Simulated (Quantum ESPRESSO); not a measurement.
Quantum ESPRESSO 7.5, DFT, PBE, plane waves, SSSP 1.1.2 efficiency PBE: Pt(111) slab of 6 layers, 1x1, atoms displaced (Pt6), unrelaxed, 6 atoms. Basis and mesh were picked for this test and aren't claimed converged.

```yaml
cell: 2.77, 2.77, 20.33 Å; 90, 90, 60°
distance_to_the_nearest_atom: 2.73 to 2.75 Å
task: scf
k mesh: 6×6×1
ecutwfc: 45 Ry
ecutrho: 360 Ry
occupations: smearing
smearing: mv
degauss: 0.02 Ry
conv_thr: 6e-09 Ry
tprnfor: true
tstress: false
k-point pools (-nk): 8
diagonalization: david (default)
k-points computed: 20
bands: 58
electrons: 96
G-vectors of the density: 105399
FFT grid: 32×32×240
```

One run each.

All on 8 ranks. Base settings, kept where nothing else is said: mixing_mode = plain (default), mixing_beta = 0.7 (default), mixing_ndim = 8 (default). The settings tried:
- mixing_ndim = 2
- mixing_ndim = 16
- mixing_ndim = 4
- the base settings
- mixing_mode = TF, mixing_beta = 0.1
- mixing_mode = TF, mixing_beta = 1
- mixing_mode = TF, mixing_beta = 0.4
- mixing_beta = 0.4
- mixing_beta = 0.1
- mixing_mode = local-TF, mixing_beta = 0.2
- mixing_mode = TF
- mixing_mode = local-TF, mixing_beta = 0.1
- mixing_beta = 0.2
- mixing_beta = 1
- mixing_mode = local-TF
- mixing_mode = local-TF, mixing_beta = 0.4
- mixing_mode = TF, mixing_beta = 0.2

### Question
Name the extremes by SCF iterations: fewest, most, and any that don't converge.

### Answer
Fewest SCF iterations, with those close behind: mixing_mode = local-TF (13); mixing_mode = local-TF, mixing_beta = 0.4 (14). Most among those that reach the base run's result: mixing_mode = TF, mixing_beta = 0.1 (39). No count from: mixing_ndim = 2 (unfinished when stopped at the time that we allowed, after 44 SCF iterations). No convergence: mixing_ndim = 4 (not converged after the 100 iterations allowed).

```tsv
setting	SCF iterations	end
mixing_mode = local-TF	13	converged
mixing_mode = local-TF, mixing_beta = 0.4	14	converged
mixing_mode = local-TF, mixing_beta = 0.2	17	converged
mixing_beta = 0.2	22	converged
mixing_beta = 0.4	22	converged
mixing_mode = TF	22	converged
mixing_mode = local-TF, mixing_beta = 0.1	22	converged
mixing_ndim = 16	22	converged
the base settings	23	converged
mixing_beta = 0.1	25	converged
mixing_mode = TF, mixing_beta = 1	27	converged
mixing_mode = TF, mixing_beta = 0.2	28	converged
mixing_mode = TF, mixing_beta = 0.4	29	converged
mixing_beta = 1	33	converged
mixing_mode = TF, mixing_beta = 0.1	39	converged
mixing_ndim = 4	100	not converged
```
